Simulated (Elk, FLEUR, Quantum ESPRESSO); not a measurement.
# One structure in several programs: HoSi2Pt2 (I4/mmm, 5 atoms in the cell)

Self-consistent single point.

```xyz
5
Lattice="-2.0671 2.0671 4.8629 2.0671 -2.0671 4.8629 2.0671 2.0671 -4.8629" Properties=species:S:1:pos:R:3 pbc="T T T"
Ho     0.0000     0.0000     0.0000
Si     0.0000     0.0000     3.7209
Si     0.0000     0.0000     6.0049
Pt     2.0671     0.0000     2.4314
Pt     0.0000     2.0671     2.4314
```
Moments meant for the start (each program seeds them in its own way; μB, in the order of the atoms Ho Si Si Pt Pt): 4.0 0.0 0.0 0.0 0.0.

All programs got the same cell, k-point mesh and kind of occupations (in Elk's words: spinpol = true; swidth = 0.00499791 Ha); the starting moments were not all the same (FLEUR began with 3.0 μB on Ho); potentials, basis and cutoffs are each program's usual ones.

| code | model | largest force (eV/Å) | size of the net moment (μB/atom) | cutoff |
|---|---|---|---|---|
| Elk | PBEsol, all-electron FP-LAPW, Elk's shipped species files, default APW+lo basis | – | 0.72 | default |
| FLEUR | PBEsol, all-electron FLAPW (FLEUR), scalar-relativistic valence | 0.204 | 0.72 | Kmax 4 1/bohr |
| Quantum ESPRESSO | PBEsol, SSSP 1.1.2 efficiency (PBE) pseudopotentials | 0.187 | 0.73 | 50 Ry |

A dash marks a value that a program does not give, or that is left out as unsure.

The spread over the programs that give each value: largest force within 0.017 eV/Å; size of the net moment within 0.01 μB/atom.

The starting cell comes from a database of computed structures (which also holds hypothetical and non-ambient phases and stackings), without a prior relaxation at this level. Its lattice was rescaled by a random factor within 2.5 % of one. On Elk's run: Spin-orbit coupling is off. With one magnetic atom in the cell only a parallel order is possible. With U or open f shells several self-consistent states can exist. The f electrons are in the valence without U or exact exchange, which can misplace them near the Fermi level. Spin-orbit terms, which matter for f shells, are left out. Values depend on the basis (sphere radii, cutoffs, local orbitals), which need not be converged.

Q: Why do the programs differ, and what cannot be compared?

A: Differences of this kind can come from the potentials, where these differ, and from what each basis and cutoff leave unconverged. The zero of total energies and Fermi levels follows the potentials and each program's conventions, so they are not compared here. Elk and FLEUR treat all electrons, but the usual bases taken here (sphere radii, linearisation, local orbitals, empty states) were not tested for convergence, so the values are no reference for the others. Site moments depend on each program's spheres or projections; the total moment of the cell does not.

Left out of this page: unnamed code (unsound by tests on forces, stress, charge or solver warnings).
